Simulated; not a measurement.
Response to strain in Pd

Consider Pd (space group P6_3/mmc, No. 194; a = 2.737 Å, c = 9.008 Å; a cell from a computed database, its experimental status unchecked; relaxed with 0.1 eV smearing). Axes: x lies along a and z along c of the hexagonal cell.

Strains are applied to the cell and any free atomic positions relax; under biaxial strain the out-of-plane vector relaxes too.

Computed with PBEsol/PAW, no SOC.

Notes on the quantities. pressure: mean of the normal stresses, compression positive.

```tsv
variant	space group	pressure	volume per atom
base	P6_3/mmc (No. 194)	0.0 GPa	14.61 Å³
biaxial strain +0.60 %, plane normal [001], relaxed out of plane	P6_3/mmc (No. 194)	-1.2 GPa	14.70 Å³
biaxial strain +3.15 %, plane normal [001], relaxed out of plane	P6_3/mmc (No. 194)	-5.4 GPa	15.10 Å³
isotropic strain −3.47 %	P6_3/mmc (No. 194)	28.4 GPa	13.14 Å³
tensor shear ε_xy = +0.27 %	P2_1/m (No. 11)	0.0 GPa	14.61 Å³
```

Stability against distortions was not tested. The final runs are not spin-polarised. Pd lies near a magnetic instability that expansion can trigger; it was not tested. Pd has a high density of states at the Fermi level and may be magnetic at this level. This is not the structure that Pd has at room temperature and ambient pressure.
